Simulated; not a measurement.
```cif
data_MgS
_chemical_formula_sum 'Mg1 S1'
_space_group_name_H-M_alt 'P 1'
_space_group_IT_number 1
_cell_length_a 3.66400
_cell_length_b 3.66400
_cell_length_c 3.66400
_cell_angle_alpha 60.000
_cell_angle_beta 60.000
_cell_angle_gamma 60.000
loop_
_space_group_symop_operation_xyz
  'x, y, z'
loop_
_atom_site_label
_atom_site_type_symbol
_atom_site_fract_x
_atom_site_fract_y
_atom_site_fract_z
_atom_site_occupancy
Mg1 Mg 0.00000 0.00000 0.00000 1
S1 S 0.50000 0.50000 0.50000 1
```

Levels: band masses from r2SCAN, rigid bands run with an electronic-structure code; dielectric response from the program with LDA.

Problem. Estimate the Fröhlich constants for electrons and holes, and judge whether a simple formula for the polar-limited mobility can be used at 300 K.

Solution. electrons: mass 0.37 mₑ, α = 1.09, intermediate coupling to a stiff mode, where neither simple mobility formula holds; holes: mass 1.02 mₑ, α = 1.82, intermediate coupling to a stiff mode, where neither simple mobility formula holds (ε∞ 5.6, static ε 14.4, LO 50 meV).

Model: isotropic Fröhlich coupling of one parabolic band to one effective longitudinal optical (LO) phonon, from the dielectric constants and phonon modes at the zone centre, chosen so that α equals the sum over the polar modes. Acoustic, nonpolar, intervalley and impurity scattering are left out, and they lower the mobility further; with several valleys or bands the averaged mass is a rough stand-in. Semilocal functionals tend to overestimate ε∞, which makes α low and the mobility high.
